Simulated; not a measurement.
# ZnCo3C: magnetic orders

Start from ZnCo3C in the anti-perovskite structure (space group Pm-3m, No. 221; a = 3.684 Å; ferromagnetic; a cell from a computed database, its experimental status unchecked).

Each order is relaxed in cell and atoms; arrows give the starting signs on the magnetic atoms.

Calculations: Kohn–Sham DFT with the PBEsol functional, run with PAW and 420 eV plane waves, without spin-orbit coupling.

Notes on the quantities. energy relative to the base: σ→0; rounded to 0.01 eV.

```tsv
change	magnetic state	energy relative to the base	volume per atom	largest site moment
base	ferromagnetic	0.00 eV/atom	10.00 Å³	0.34 μB
↑↑↑↓↓↓ start, q = (0, 1/2, 1/2), 10 atoms	ferromagnetic	0.00 eV/atom	10.00 Å³	0.34 μB
non-magnetic	–	+0.01 eV/atom	9.98 Å³	–
↑↓↑↓↑↓ start, q = (1/2, 1/2, 1/2), 10 atoms	non-magnetic	+0.01 eV/atom	9.98 Å³	0.00 μB
↑↑↑↓↓↓ start, q = (0, 0, 1/2), 10 atoms	ferromagnetic	0.00 eV/atom	10.00 Å³	0.34 μB
```

Other magnetic orders, which the real material may have, were not ruled out. Whether these cells are dynamically stable was not tested. Starting moments died away, wholly or in part, for ↑↑↑↓↓↓ start, q = (0, 1/2, 1/2), 10 atoms, ↑↓↑↓↑↓ start, q = (1/2, 1/2, 1/2), 10 atoms and ↑↑↑↓↓↓ start, q = (0, 0, 1/2), 10 atoms; another magnetic solution may exist. Spin-polarised in the final run: ↑↑↑↓↓↓ start, q = (0, 1/2, 1/2), 10 atoms, base and ↑↑↑↓↓↓ start, q = (0, 0, 1/2), 10 atoms; the other runs are not. At this level the ferromagnetic state of ZnCo3C lies slightly below the non-magnetic one.
